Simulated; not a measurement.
zinc blende GaAs, (001) cell, strained to GaAs -2.0% (held in plane at the lattice of GaAs strained by -2 %): strain -1.97 and -1.97 % in plane, +1.56 % along the normal after relaxing.

```yaml
crystal:
  lattice:
    - [3.98289, 0.00000, 0.00000]
    - [0.00000, 3.98289, 0.00000]
    - [0.00000, 0.00000, 5.83543]
  atoms:
    - { symbol: Ga, position: [0.00000, 0.00000, 0.00000] }
    - { symbol: As, position: [0.50000, 0.00000, 0.25000] }
    - { symbol: Ga, position: [0.50000, 0.50000, 0.50000] }
    - { symbol: As, position: [0.00000, 0.50000, 0.75000] }
```

Values marked by level come from PBE (plane waves to 420 eV, PAW); r2SCAN (plane waves to 500 eV, PAW); PBE with spin-orbit coupling (plane waves to 420 eV, PAW); HSE06 (plane waves to 420 eV, PAW); HSE06 with spin-orbit coupling (plane waves to 420 eV, PAW). Geometries and values that name no level are of the first. Values not marked SOC have no spin–orbit coupling; PBE gaps are too small against experiment. Its k-point mesh 8×8×5, Fermi–Dirac width 0.01 eV. HSE06 ran on meshes of its own (5×5×4, 4×4×3); its edges and gaps are taken over the mesh and over extra points off it, mostly where PBE has its edges.

All levels ran on one geometry.

```
level       mesh  gap (eV)  valence edge over the mean potential (eV)  conduction edge (eV)
---------  -----  --------  -----------------------------------------  --------------------
PBE        8×8×5      0.26                                       1.82                  2.08
r2SCAN     8×8×5      0.74                                       1.58                  2.32
HSE06      5×5×4      1.13                                       1.43                  2.55
PBE+SOC    8×8×5      0.15                                       1.93                  2.08
HSE06+SOC  4×4×3      1.03                                       1.54                  2.57
```
